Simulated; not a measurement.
An input for (SrTiO3)2/(BaTiO3)1 cubic perovskite (001) superlattice on SrTiO3 (BaTiO3 held in this type, which need not be the stable form; untilted and non-polar, as the cell's symmetry holds it, where a distortion can lie lower):

Input:
```yaml
crystal:
  lattice:
    - [3.936474429, 0.0, 0.0]
    - [0.0, 3.936474429, 0.0]
    - [0.0, 0.0, 11.979271168]
  atoms:
    - { symbol: Sr, position: [0.0, 0.0, 0.0] }
    - { symbol: O, position: [0.5, 0.5, 0.0] }
    - { symbol: Ti, position: [0.5, 0.5, 0.1643036] }
    - { symbol: O, position: [0.5, 0.0, 0.1643036] }
    - { symbol: O, position: [0.0, 0.5, 0.1643036] }
    - { symbol: Sr, position: [0.0, 0.0, 0.3286072] }
    - { symbol: O, position: [0.5, 0.5, 0.3286072] }
    - { symbol: Ti, position: [0.5, 0.5, 0.4929108] }
    - { symbol: O, position: [0.5, 0.0, 0.4929108] }
    - { symbol: O, position: [0.0, 0.5, 0.4929108] }
    - { symbol: Ba, position: [0.0, 0.0, 0.6643036] }
    - { symbol: O, position: [0.5, 0.5, 0.6643036] }
    - { symbol: Ti, position: [0.5, 0.5, 0.8356964] }
    - { symbol: O, position: [0.5, 0.0, 0.8356964] }
    - { symbol: O, position: [0.0, 0.5, 0.8356964] }
basis:
  ecutwfc: 420
  ecutrho_ratio: 4
  xc_grid: 2
kpoints:
  mp_grid: { grid: [6, 6, 2] }
hamiltonian:
  xc: pbe
  dispersion: none
  pseudopotentials: { kind: paw }
scf:
  n_extra_bands: 12
  occupations: { method: fermi_dirac, width: 0.01 }
output:
  forces: true
  stress: true
  eigenstates:
    kpoints:
      - [0, 0, 0]
      - [0, 0, 0.5]
      - [0.5, 0.5, 0]
      - [0.5, 0, 0]
      - [0, 0.5, 0]
    e_range: [-4.0, 6.0]
    localisation: true
relax:
  f_tol: 0.02
  max_steps: 60
  cell: { fix: [a, b, angles], stress_tol: 0.08 }
```

Computed with PBE (plane waves to 420 eV, PAW). No spin–orbit coupling; the runs are not spin-polarised. Its k-point mesh 6×6×2, Fermi–Dirac width 0.01 eV.

What does the end of the output print (band table and long remarks left out, numbers rounded to eight decimals)?


```
SCF converged after 6 iterations
Free energy (F): -25668.505748 eV
Harris-Foulkes:  -25668.505748 eV  (|F-HF|=3.64e-12)
Internal energy: -25668.505748 eV  (E = F + TS)
E sigma→0 (E₀):  -25668.505748 eV
Fermi energy:    10.879442 eV
--- Per-component energies (eV) ---
  E_band       = -567.272108
  E_kinetic    = 3063.240009
  E_local      = -6932.690583  (includes V_loc(G=0)·N_el)
  E_nonlocal   = 899.231144
  E_hartree    = 2514.839520
  E_xc         = -1483.905930
  E_vxc        = -1689.953573  (∫ρ·V_xc dr)
  E_paw        = -15171.431900  (= ΣΔE_a)
  E_vpaw       = -936.800662  (= ΣTr[D̂ρ^β])
  E_aug_tail   = 0.022529  (compensation charges beyond the density's cutoff)
  E_ewald      = -8557.810538
  E_smearing   = 0.000000  (= −TS)
  E_closure    = 0.000000  (closes the sum)
  Σ components = -25668.505748   (vs F -25668.505748, Δ=0.00e0)
--- Forces (eV/Å), atoms counted from 1 ---
  atom   1  Sr     0.00000000     0.00000000     0.00380645
  atom   2  O     0.00000000     0.00000000    -0.00894806
  atom   3  Ti     0.00000000     0.00000000     0.00000000
  atom   4  O     0.00000000     0.00000000     0.00000000
  atom   5  O      0.00000000     0.00000000     0.00000000
  atom   6  Sr     0.00000000     0.00000000    -0.00380645
  atom   7  O      0.00000000     0.00000000     0.00894806
  atom   8  Ti     0.00000000     0.00000000     0.00685488
  atom   9  O      0.00000000     0.00000000    -0.00550458
  atom  10  O      0.00000000     0.00000000    -0.00550458
  atom  11  Ba    0.00000000     0.00000000     0.00000000
  atom  12  O      0.00000000     0.00000000     0.00000000
  atom  13  Ti     0.00000000     0.00000000    -0.00685488
  atom  14  O      0.00000000     0.00000000     0.00550458
  atom  15  O      0.00000000     0.00000000     0.00550458
  max |Σ_I F_I| component: 4.34e-18 eV/Å
--- Stress (GPa, compression-positive) ---
        2.477530       0.000000       0.000000
        0.000000       2.477530       0.000000
        0.000000       0.000000      -0.021927
  P = ⅓ Tr σ = 1.6444 GPa (16.444 kbar)
--- Relaxed structure (4 steps of the walk, 4 accepted, 1 SCFs on fresh bases) ---
  F+E_penalty+E_count = -25668.50574845 eV   max|allowed force component| = 8.948e-3 eV/Å   (the final SCF, on the basis selected at the relaxed cell)
  cell:  # Å, volume = 185.1956 Å³
    - [3.93647443, 0.0, 0.0]
    - [0.0, 3.93647443, 0.0]
    - [0.0, 0.0, 11.95131539]
  atoms:
    - { symbol: Sr, position: [0.0, 0.0, -0.00033453] }
    - { symbol: O, position: [0.50000000, 0.50000000, -0.00041669] }
    - { symbol: Ti, position: [0.50000000, 0.50000000, 0.1643036] }
    - { symbol: O, position: [0.50000000, 0.0, 0.1643036] }
    - { symbol: O, position: [0.0, 0.50000000, 0.1643036] }
    - { symbol: Sr, position: [0.0, 0.0, 0.32894173] }
    - { symbol: O, position: [0.50000000, 0.50000000, 0.32902389] }
    - { symbol: Ti, position: [0.50000000, 0.50000000, 0.49317634] }
    - { symbol: O, position: [0.50000000, 0.0, 0.49131134] }
    - { symbol: O, position: [0.0, 0.50000000, 0.49131134] }
    - { symbol: Ba, position: [0.0, 0.0, 0.6643036] }
    - { symbol: O, position: [0.50000000, 0.50000000, 0.6643036] }
    - { symbol: Ti, position: [0.50000000, 0.50000000, 0.83543086] }
    - { symbol: O, position: [0.50000000, 0.0, 0.83729586] }
    - { symbol: O, position: [0.0, 0.50000000, 0.83729586] }
```

Cost: roughly 90 core-seconds.
